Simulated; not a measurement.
Consider the following.

```
BP
1.0
    0.02325     2.24948     2.21506
    2.24948     0.02325     2.21506
    2.27273     2.27273     0.00000
B P
1 1
Direct
  0.00108   0.00108   0.99892
  0.24892   0.24892   0.25108
```

Method: PBE with spin-orbit coupling, rigid bands (plane waves, PAW). Condition of this run: biaxial stress in (110) of 8 GPa (compression positive) (the target of the relaxation). Geometry: cell and atoms relaxed with PBEsol, then loaded as said.

Problem. What conductivity effective mass do dilute electrons have at 300 K?

Solution. 0.24 (x), 0.24 (y), 3.0 (z) mₑ.

Problem. What conductivity effective mass do dilute holes have at 300 K?

Solution. 0.37 (x), 0.37 (y), 0.47 (z) mₑ.

Problem. And the band gap?

Solution. 0.90 eV at this level; semilocal functionals usually fall short of the measured gap.

Rigid bands, one relaxation time for all states, no polarons. The masses come from the diagonal of the conductivity tensor along the Cartesian axes. Under this stress x and y are not principal axes: the tensor also has an xy term, so the masses along [110] and [1-10] differ from each other.
